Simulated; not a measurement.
Subject: the energy of configuration A over configuration B. The value is E(A) − E(B).

Cell A: a supercell of 72 sites of SiC (4H, P6₃mc) with Ge on a C site (4 Si at 2.17 Å); spin state with PBE: run without spin, k-point mesh 3×3×2.
```
CELL_PARAMETERS angstrom
      9.28236     0.00000     0.00000
     -4.64118     8.03876     0.00000
      0.00000     0.00000    10.12934
ATOMIC_POSITIONS crystal
  Si 0.22255 0.11078 0.93618
  Si 0.11158 0.22175 0.43860
  Si 0.99989 0.99990 0.68820
  Si 0.00215 0.00232 0.18574
  C  0.22236 0.11097 0.74875
  C  0.11096 0.22237 0.25051
  C  0.00547 0.00493 0.50056
  C  0.00195 0.00215 0.00027
  Si 0.22204 0.44435 0.93768
  Si 0.11158 0.55649 0.43860
  Si 0.00000 0.33333 0.68755
  Si 0.00000 0.33333 0.18812
  C  0.22220 0.44443 0.74964
  C  0.11096 0.55525 0.25051
  C  0.00000 0.33333 0.50025
  C  0.00000 0.33333 0.00040
  Si 0.22255 0.77844 0.93618
  Si 0.11112 0.88889 0.43685
  Si 0.99989 0.66666 0.68820
  Si 0.00215 0.66650 0.18574
  C  0.22236 0.77806 0.74875
  C  0.11063 0.88865 0.24870
  C  0.00547 0.66721 0.50056
  C  0.00195 0.66647 0.00027
  Si 0.55489 0.11078 0.93618
  Si 0.44444 0.22222 0.43685
  Si 0.33333 0.00000 0.68643
  Si 0.33333 0.00000 0.18727
  C  0.55528 0.11097 0.74875
  C  0.44469 0.22271 0.24870
  C  0.33333 0.00000 0.49917
  C  0.33333 0.00000 0.99973
  Si 0.55375 0.44083 0.94253
  Si 0.41468 0.54067 0.42825
  Si 0.33344 0.33344 0.68820
  Si 0.33101 0.33118 0.18574
  C  0.55278 0.43889 0.75728
  C  0.43888 0.55277 0.24329
  C  0.32841 0.32787 0.50056
  C  0.33119 0.33138 0.00027
  Si 0.55375 0.77958 0.94253
  Si 0.44444 0.88889 0.43685
  Si 0.33344 0.66666 0.68820
  Si 0.33101 0.66650 0.18574
  C  0.55278 0.78056 0.75728
  C  0.44469 0.88865 0.24870
  C  0.32841 0.66721 0.50056
  C  0.33119 0.66647 0.00027
  Si 0.88898 0.11129 0.93768
  Si 0.77684 0.22175 0.43860
  Si 0.66667 0.99990 0.68820
  Si 0.66684 0.00232 0.18574
  C  0.88890 0.11113 0.74964
  C  0.77808 0.22237 0.25051
  C  0.66612 0.00493 0.50056
  C  0.66686 0.00215 0.00027
  Si 0.88898 0.44435 0.93768
  Si 0.79266 0.54067 0.42825
  Si 0.66667 0.33344 0.68820
  Si 0.66684 0.33118 0.18574
  C  0.88890 0.44443 0.74964
  C  0.78056 0.55277 0.24329
  C  0.66612 0.32787 0.50056
  C  0.66686 0.33138 0.00027
  Si 0.89250 0.77958 0.94253
  Si 0.79266 0.91866 0.42825
  Si 0.66667 0.66667 0.71854
  Si 0.66667 0.66667 0.19052
  C  0.89445 0.78056 0.75728
  C  0.78056 0.89445 0.24329
  Ge 0.66667 0.66667 0.50385
  C  0.66667 0.66667 0.00186
```

Cell B: a supercell of 72 sites of SiC (4H, P6₃mc) with Ge on a C site (4 Si at 2.16–2.19 Å); spin state with PBE: run without spin, k-point mesh 3×3×2.
```xyz
72
Lattice="9.2824 0.0000 0.0000 -4.6412 8.0388 0.0000 0.0000 0.0000 10.1293" Properties=species:S:1:pos:R:3 pbc="T T T"
Si     1.5418     0.8975     9.5047
Si    -0.0262     1.7713     4.4007
Si     0.0019    -0.0011     6.9691
Si    -0.0025     0.0015     1.8903
C      1.5212     0.8511     7.5972
C     -0.0252     1.7718     2.5263
C     -0.0011     0.0006     5.0669
C     -0.0007     0.0004     0.0012
Si     0.0011     3.5661     9.5047
Si    -1.5471     4.4646     4.4328
Si    -1.5471     2.6818     6.9691
Si    -1.5471     2.6767     1.8903
C     -0.0493     3.5715     7.5972
C     -1.5471     4.4643     2.5249
C     -1.5471     2.6783     5.0669
C     -1.5471     2.6787     0.0012
Si    -1.5471     6.2524     9.4931
Si    -3.0953     7.1463     4.4328
Si    -3.0950     5.3587     6.9697
Si    -3.0948     5.3588     1.8986
C     -1.5471     6.2524     7.5925
C     -3.0956     7.1464     2.5249
C     -3.0924     5.3602     5.0717
C     -3.0962     5.3580    -0.0036
Si     4.6465     0.8975     9.5047
Si     3.0941     1.7769     4.4329
Si     3.0941     0.0010     6.9697
Si     3.0941     0.0008     1.8986
C      4.6670     0.8511     7.5972
C      3.0941     1.7812     2.5375
C      3.0941    -0.0020     5.0717
C      3.0941     0.0024    -0.0036
Si     3.0941     3.5728     9.7942
Si     1.5388     4.4707     4.4329
Si     1.3361     2.5578     6.8636
Si     1.5226     2.6655     1.9504
Ge     3.0941     3.5728     7.6067
C      1.5426     4.4686     2.5375
C      1.5091     2.6577     4.9974
C      1.5099     2.6581     0.0815
Si     1.5534     6.2548     9.5047
Si     0.0012     7.1463     4.4328
Si     0.0009     5.3587     6.9697
Si     0.0007     5.3588     1.8986
C      1.5235     6.2958     7.5972
C      0.0015     7.1464     2.5249
C     -0.0017     5.3602     5.0717
C      0.0021     5.3580    -0.0036
Si     7.7353     0.8932     9.4991
Si     6.2144     1.7713     4.4007
Si     6.1863    -0.0011     6.9691
Si     6.1908     0.0015     1.8903
C      7.7353     0.8932     7.5917
C      6.2135     1.7718     2.5263
C      6.1894     0.0006     5.0669
C      6.1890     0.0004     0.0012
Si     6.1872     3.5661     9.5047
Si     4.6494     4.4707     4.4329
Si     4.8521     2.5578     6.8636
Si     4.6656     2.6655     1.9504
C      6.2376     3.5715     7.5972
C      4.6457     4.4686     2.5375
C      4.6791     2.6577     4.9974
C      4.6784     2.6581     0.0815
Si     4.6348     6.2548     9.5047
Si     3.0941     7.1758     4.4007
Si     3.0941     5.6028     6.8636
Si     3.0941     5.3874     1.9504
C      4.6647     6.2958     7.5972
C      3.0941     7.1747     2.5263
C      3.0941     5.4030     4.9974
C      3.0941     5.4021     0.0815
```

Plane-wave PAW calculations with the program, its default PAW set, cutoff 420 eV, 500 eV for r2SCAN. The structures are at rest with PBE, within the held lattices; other levels are single points on them. HSE06 runs on coarser k-point meshes, mended by the PBE difference between the two meshes. Neutral cells; Fermi-Dirac smearing of at most 0.05 eV in the solids, energies taken to zero width. The lattices are those relaxed with PBE, so at other levels the solids can be strained, which adds to the spread. Larger cells are relaxed from a start prepared with the learned potential CHGNet, on a coarser mesh till forces fall under 0.03 eV/Å, which some starts already meet. A dispersion term (D3(BJ), or D4 for r2SCAN) was computed beside these levels and is taken off wherever the name lacks it. The PAW files were made for PBE and serve at the other functionals too. Space groups of crystals are read within 0.01 Å. No zero-point or thermal terms. Cells are local rest points, mostly with their start's symmetry. Values are for these cell sizes. Cell A has symmetry P3m1 within 0.02 Å and got no random move, so less symmetric positions, which may lie lower, weren't tried. Cell B has symmetry P3m1 within 0.02 Å and got no random move, so less symmetric positions, which may lie lower, weren't tried.

Q: Predict the value from r2SCAN.

A: -0.01 eV for A less B, too close to call.

Q: What do the other levels give, and how wide is the spread?

A: 
```
Functional  value (eV)  less r2SCAN
----------  ----------  -----------
PBE              -0.01         0.00
HSE06            -0.01         0.00
```

The levels shown span only 0.00 eV, too little to tell them apart.
